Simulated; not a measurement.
Start of a relaxation of ZrS2 on ZrSe2 (ZrSe2 octahedral (1T); ZrS2 octahedral (1T); with Se of the lower layer towards S of the upper; layers strained to one cell):

```
CELL_PARAMETERS angstrom
      3.75505     0.00000     0.00000
     -1.87752     3.25197     0.00000
      0.00000     0.00000    27.16000
ATOMIC_POSITIONS crystal
  Se 0.66667 0.33333 0.33137
  Zr 0.00000 0.00000 0.38954
  Se 0.33333 0.66667 0.44772
  S  0.33333 0.66667 0.56186
  Zr 0.66667 0.33333 0.61524
  S  0.00000 0.00000 0.66863
```

Level of theory: PBE (plane waves to 420 eV, PAW). No spin–orbit coupling. Its k-point mesh 9×9×1, Fermi–Dirac width 0.01 eV. A dipole correction is on.

Without a dispersion term the force test is met over a range of spacings. Held fixed: the whole cell; free forces relaxed under 0.012 eV/Å.

### Question
What does it relax into, and how much energy is released?

### Answer
The energy falls by 0.140 eV, and the end has space group P3m1, which the start had and the run cannot lower; the largest move of an atom within the cell is 0.635 Å (S4).

```
CELL_PARAMETERS angstrom
      3.75505     0.00000     0.00000
     -1.87752     3.25197     0.00000
      0.00000     0.00000    27.16000
ATOMIC_POSITIONS crystal
  Se 0.66667 0.33333 0.30847
  Zr 0.00000 0.00000 0.36745
  Se 0.33333 0.66667 0.42642
  S  0.33333 0.66667 0.58525
  Zr 0.66667 0.33333 0.63734
  S  0.00000 0.00000 0.68942
```
